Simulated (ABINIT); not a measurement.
```
BaSnO3
1.0
    4.14223     0.00000     0.00000
    0.00000     4.14223     0.00000
    0.00000     0.00000     4.14223
Ba Sn O
1 1 3
Direct
  0.50000   0.50000   0.50000
  0.00000   0.00000   0.00000
  0.00000   0.50000   0.00000
  0.50000   0.00000   0.00000
  0.00000   0.00000   0.50000
```

Method of the run: PBE, norm-conserving pseudopotentials (PseudoDojo nc-sr-05 PBE standard) (plane waves; ABINIT).

The set-up and first iterations of an ABINIT log for BaSnO3 (Pm-3m, 5 atoms in the cell):

```
 DATASET    1 : space group Pm -3 m (#221); Bravais cP (primitive cubic)

 DATASET    2 : space group Pm -3 m (#221); Bravais cP (primitive cubic)

 -outvars: echo values of preprocessed input variables --------
            acell      1.0000000000E+00  1.0000000000E+00  1.0000000000E+00 Bohr
             ecut      4.20000000E+01 Hartree
           getden1          0
           getden2          1
             iscf1          7
             iscf2         -2
              ixc     -101130
           jdtset        1    2
           kptopt1          1
           kptopt2         -5
         kptrlatt        4    0    0      0    4    0      0    0    4
          kptrlen1     3.13106983E+01
          kptrlen2     3.00000000E+01
            natom           5
            nband1         28
            nband2         32
           nbdbuf1          0
           nbdbuf2          2
           ndtset           2
           ndivsm1          0
   [... lines left out ...]
                       0.0000000000E+00  5.0000000000E-01  0.0000000000E+00
                       5.0000000000E-01  0.0000000000E+00  0.0000000000E+00
                       0.0000000000E+00  0.0000000000E+00  5.0000000000E-01
            znucl       56.00000   50.00000    8.00000

== DATASET  1 ==================================================================

 Real(R)+Recip(G) space primitive vectors, cartesian coordinates (Bohr,Bohr^-1):
 R(1)=  7.8276746  0.0000000  0.0000000  G(1)=  0.1277519  0.0000000  0.0000000
 R(2)=  0.0000000  7.8276746  0.0000000  G(2)=  0.0000000  0.1277519  0.0000000
 R(3)=  0.0000000  0.0000000  7.8276746  G(3)=  0.0000000  0.0000000  0.1277519
 Unit cell volume ucvol=  4.7962111E+02 bohr^3
 Angles (23,13,12)=  9.00000000E+01  9.00000000E+01  9.00000000E+01 degrees

 getcut: wavevector=  0.0000  0.0000  0.0000  ngfft=  48  48  48
         ecut(hartree)=     42.000   => boxcut(ratio)=   2.10193

12 -101130 3 -1 1950                          pspcod,pspxc,lmax,lloc,mmax
     nproj     2     2     2     2

12 -101130 3 -1 1640                          pspcod,pspxc,lmax,lloc,mmax
     nproj     2     2     2     2

12 -101130 2 -1 936                           pspcod,pspxc,lmax,lloc,mmax
     nproj     2     2     1     0

   4.07176983E+03                                ecore*ucvol(ha*bohr**3)

_setup2: Arith. and geom. avg. npw (full set) are    6235.484    6235.452
--- !BeginCycle
solver: {iscf: 7, nstep: 50, nline: 4, wfoptalg: 0, }
tolerances: {tolvrs: 1.00E-12, }
...

     iter   Etot(hartree)      deltaE(h)  residm     vres2
 ETOT  1  -155.91474836505    -1.559E+02 2.719E-01 9.210E+02
 ETOT  2  -156.32742923148    -4.127E-01 1.631E-02 8.975E+02
 ETOT  3  -156.59453593246    -2.671E-01 2.943E-02 4.822E+01
 ETOT  4  -156.60586250370    -1.133E-02 3.481E-03 1.827E+00
 ETOT  5  -156.60636253456    -5.000E-04 2.135E-03 5.394E-02
```

Q: How does the run end?

A: The self-consistent ground state (dataset 1) converges. The band-structure stage at fixed density (dataset 2) runs to its end but misses its wavefunction tolerance, so its bands aren't converged to the threshold that was set. The log goes on:

```
   [... 11 lines left out ...]
 ETOT 17  -156.60638763435    -1.046E-11 3.307E-04 4.074E-11
 ETOT 18  -156.60638763435     8.527E-13 2.857E-04 8.052E-11
 ETOT 19  -156.60638763435     6.878E-12 3.727E-04 2.159E-12
 ETOT 20  -156.60638763435     5.684E-13 3.056E-04 1.343E-14
 At SCF step   20       vres2   =  1.34E-14 < tolvrs=  1.00E-12 =>converged.

 Cartesian components of stress tensor (hartree/bohr^3)
  sigma(1 1)= -1.07439515E-04  sigma(3 2)=  0.00000000E+00
  sigma(2 2)= -1.07439515E-04  sigma(3 1)=  0.00000000E+00
  sigma(3 3)= -1.07439515E-04  sigma(2 1)=  0.00000000E+00

 ----iterations are completed or convergence reached----

 reduced coordinates (array xred) for    5 atoms
       0.500000000000      0.500000000000      0.500000000000
       0.000000000000      0.000000000000      0.000000000000
       0.000000000000      0.500000000000      0.000000000000
       0.500000000000      0.000000000000      0.000000000000
       0.000000000000      0.000000000000      0.500000000000
 cartesian forces (eV/Angstrom) at end:
    1     -0.00000000000000    -0.00000000000000    -0.00000000000000
    2     -0.00000000000000    -0.00000000000000    -0.00000000000000
   [... lines left out ...]
 Fermi (or HOMO) energy (hartree) =   0.18712   Average Vxc (hartree)=  -0.41302
total_energy        : -1.56606387634346E+02
-Cartesian components of stress tensor (GPa)         [Pressure=  3.1610E+00 GPa]
 Unit cell volume ucvol=  4.7962111E+02 bohr^3
 scprqt:  WARNING -
   [... lines left out ...]
  maximum residual=  1.161E-05 exceeds tolwfr=  1.000E-12

 ----iterations are completed or convergence reached----

 reduced coordinates (array xred) for    5 atoms
       0.500000000000      0.500000000000      0.500000000000
       0.000000000000      0.000000000000      0.000000000000
       0.000000000000      0.500000000000      0.000000000000
       0.500000000000      0.000000000000      0.000000000000
       0.000000000000      0.000000000000      0.500000000000

 Calculation completed.
```

The starting cell comes from a database of computed structures (which also holds hypothetical and non-ambient phases and stackings), without a prior relaxation at this level. Its lattice was rescaled by a random factor within 2.5 % of one.

The run was DFT, PBE, plane waves, norm-conserving pseudopotentials (PseudoDojo nc-sr-05 PBE standard). Main settings of its input:

```
setting                                value
----------  --------------------------------
pseudos              [Ba.upf, Sn.upf, O.upf]
ecut                                   42 Ha
occopt                                     3
tsmear                         0.00183747 Ha
ngkpt                                  4 4 4
nshiftk                                    1
shiftk                                 0 0 0
potentials  PseudoDojo nc-sr-05 PBE standard
nband                                     28
kptopt                                     1
nstep                                     50
tolvrs1                                1e-12
```
